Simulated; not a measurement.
**Input and output of a self-consistent single point for BeO (P6_3mc, 8 atoms in the cell) (unnamed code)**

Method of the run: PBE, PAW files (plane waves; the unnamed code).

Input as run:

Unnamed-code input:
```yaml
crystal:
  lattice:
    - [2.743664, 0.000000, 0.000000]
    - [-1.371832, 2.376083, 0.000000]
    - [0.000000, 0.000000, 8.982053]
  atoms:
    - { symbol: Be, position: [0.000000, 0.000000, 0.000000] }
    - { symbol: Be, position: [0.000000, 0.000000, 0.500000] }
    - { symbol: Be, position: [0.666667, 0.333333, 0.750180] }
    - { symbol: Be, position: [0.333333, 0.666667, 0.250180] }
    - { symbol: O, position: [0.000000, 0.000000, 0.812160] }
    - { symbol: O, position: [0.000000, 0.000000, 0.312160] }
    - { symbol: O, position: [0.666667, 0.333333, 0.563290] }
    - { symbol: O, position: [0.333333, 0.666667, 0.063290] }
kpoints:
  mp_grid: { grid: [7, 7, 2] }
hamiltonian:
  xc: pbe
  pseudopotentials: { paw: { folder: ./paw }, kind: paw }
scf:
  occupations: { method: gaussian, width: 0.02 Ry }
output:
  forces: true
  eigenvalues: true
  stress: true
```

The program printed (abridged):

```
WARN the atoms were moved onto the symmetric positions of the space group found under crystal.symmetry.tolerance 1.0e-5 (fractional …
WARN basis.ecutwfc = 420 eV, the default
Pseudopotentials: kind: paw
Pseudopotential: Be, paw, valence charge 2
Pseudopotential: O, paw, valence charge 6
Crystal: 8 atoms, lattice volume = 58.556 Å³
Basis set: ecut = 420 eV, 1153 PW (Γ), exchange–correlation on 40×40×128 points (8 copies of the dense FFT grid, shifted against one another)
Bands: 24, of which v1, the nominal top of the filled ones, is band 16 counted from 1 (15 counted from 0)
Symmetry: 12 space group operations
Space group: P63mc (ITA 186), of the structure as read, at distance tolerance 3.9e-5 Å
k-points: 16 of 98
Initial density: superposition of atomic densities (chi_scale 0.1, normalization cell, long waves kept (reshape's long-wave potential 0.00 eV rms))
Initial wavefunctions: pseudopotential atomic-orbital guess
Eigensolver: davidson
Functional: x = pbe(κ = 0.804, μ = 0.2195149727645171), c = pbe(β = 0.06672455060314922)
SCF iter   1: F=—  HF=-2654.570058 eV  |F-HF|=—  |Δ(HF+E_count)|=         —  Δρ=1.18e-1  dr2=7.49e0  ethr=3.10e-3  ⟨swp⟩=6.1  Hψ=1893  notcnv=0
all-band conjugate gradients solve this SCF's bands
preconditioner: auto → none
SCF iter   2: F=—  HF=-2652.693314 eV  |F-HF|=—  |Δ(HF+E_count)|=    1.88e0  Δρ=3.30e-2  dr2=3.97e-1  ethr=3.10e-3  ⟨swp⟩=2.0  Hψ=839  notcnv=0  defer=57
SCF iter   3: F=—  HF=-2652.721362 eV  |F-HF|=—  |Δ(HF+E_count)|=   2.80e-2  Δρ=1.26e-2  dr2=6.42e-2  ethr=1.24e-3  ⟨swp⟩=1.0  Hψ=339  notcnv=0  defer=57
SCF iter   4: F=—  HF=-2652.737927 eV  |F-HF|=—  |Δ(HF+E_count)|=   1.66e-2  Δρ=6.99e-4  dr2=1.13e-4  ethr=2.01e-4  ⟨swp⟩=2.0  Hψ=583  notcnv=0  defer=57
SCF iter   5: F=—  HF=-2652.738089 eV  |F-HF|=—  |Δ(HF+E_count)|=   1.62e-4  Δρ=1.13e-4  dr2=7.99e-6  ethr=3.53e-7  ⟨swp⟩=2.0  Hψ=583  notcnv=0  defer=57
SCF iter   6: F=—  HF=-2652.738171 eV  |F-HF|=—  |Δ(HF+E_count)|=   8.16e-5  Δρ=3.47e-5  dr2=1.04e-6  ethr=2.50e-8  ⟨swp⟩=2.0  Hψ=580  notcnv=0  defer=57
SCF iter   7: F=-2652.738170 eV  HF=-2652.738170 eV  |F-HF|=1.26e-9  |Δ(HF+E_count)|=   3.33e-7  Δρ=8.49e-6  dr2=1.87e-8  ethr=3.13e-10  ⟨swp⟩=9.1  Hψ=2075  notcnv=0
SCF 1 converged in 7 iterations: F = -2652.738170 eV  dr2 = 1.87e-8
SCF converged after 7 iterations
Free energy (F): -2652.738170 eV
Harris-Foulkes:  -2652.738170 eV  (|F-HF|=1.26e-9)
Internal energy: -2652.738170 eV  (E = F + TS)
E sigma→0 (E₀):  -2652.738170 eV
Fermi energy:    8.715922 eV
--- Per-component energies (eV) ---
  E_band       = -28.288153
  E_kinetic    = 765.632013
  E_local      = -1379.892902  (includes V_loc(G=0)·N_el)
  E_nonlocal   = 225.303304
  E_hartree    = 496.649541
  E_xc         = -369.420137
  E_vxc        = -450.184082  (∫ρ·V_xc dr)
  E_paw        = -888.876548  (= ΣΔE_a)
  E_vpaw       = -182.451723  (= ΣTr[D̂ρ^β])
  E_aug_tail   = 0.003157  (compensation charges beyond the density's cutoff)
  E_ewald      = -1502.136598
  E_smearing   = -0.000000  (= −TS)
  E_closure    = -0.000000  (closes the sum)
  Σ components = -2652.738170   (vs F -2652.738170, Δ=0.00e0)
--- Forces (eV/Å), atoms counted from 1 ---
  atom   1  Be     0.00000000    -0.00000000     0.15747866
  atom   2  Be    -0.00000000     0.00000000     0.15747866
  atom   3  Be     0.00000000    -0.00000000    -0.04781970
  atom   4  Be    -0.00000000     0.00000000    -0.04781970
  atom   5  O     -0.00000000    -0.00000000     0.10037815
  atom   6  O      0.00000000     0.00000000     0.10037815
  atom   7  O     -0.00000000     0.00000000    -0.21003408
  atom   8  O      0.00000000    -0.00000000    -0.21003408
  max |Σ_I F_I| component: 6.07e-6 eV/Å
--- Stress (GPa, compression-positive) ---
       -7.914365       0.000000      -0.000000
        0.000000      -7.914365       0.000000
       -0.000000       0.000000      -9.516837
  P = ⅓ Tr σ = -8.4485 GPa (-84.485 kbar)
  The stress holds the Pulay correction. Without it, at fixed plane waves, as pw.x and ABINIT print it: P = -8.9373 GPa
--- Band table (eV; the first three rows and the last of 16) ---
  k-point 0: bands = ["-13.0665", "-12.4031", "-12.3278", "-11.4712", "-0.6295", "1.9456", "2.0150", "4.3732", "4.3732", "4.7315", "4.7315", "4.8282", "4.8282", "5.1798", "5.2270", "5.2270", "12.1975", "14.2799", "14.5693", "16.4170", "19.0541", [...]
  k-point 1: bands = ["-12.8761", "-12.8761", "-11.7604", "-11.7604", "0.1178", "0.1178", "4.1072", "4.1072", "4.4867", "4.4867", "4.4867", "4.4867", "5.0934", "5.0934", "5.0934", "5.0934", "12.9550", "12.9550", "15.7878", "15.7878", "19.2529", [...]
  k-point 2: bands = ["-12.8449", "-12.2209", "-12.1446", "-11.3525", "-0.3397", "1.8955", "1.9731", "3.5211", "3.9806", "4.0076", "4.0556", "4.3575", "4.4711", "4.5647", "5.0265", "5.0859", "12.9934", "14.5153", "14.8215", "17.0947", "17.8537", [...]
  k-point 15: bands = ["-11.2631", "-11.2631", "-11.0246", "-11.0246", "0.3600", "0.3600", "1.0271", "1.0271", "1.8001", "1.8001", "2.3946", "2.3946", "3.1806", "3.1806", "3.8417", "3.8417", "14.7866", "14.7866", "16.4409", "16.4409", "17.9946", [...]
```

The run converged in 7 iterations.

The starting cell was generated: these elements placed on a structure prototype, without a prior relaxation; it need not be a known phase or ordering of this composition. Its lattice was rescaled by a random factor within 2.5 % of one. With a pressure of about -8 GPa the cell is away from its equilibrium volume at this level. The unnamed code's pressure includes its estimate of the finite-basis (Pulay) stress.
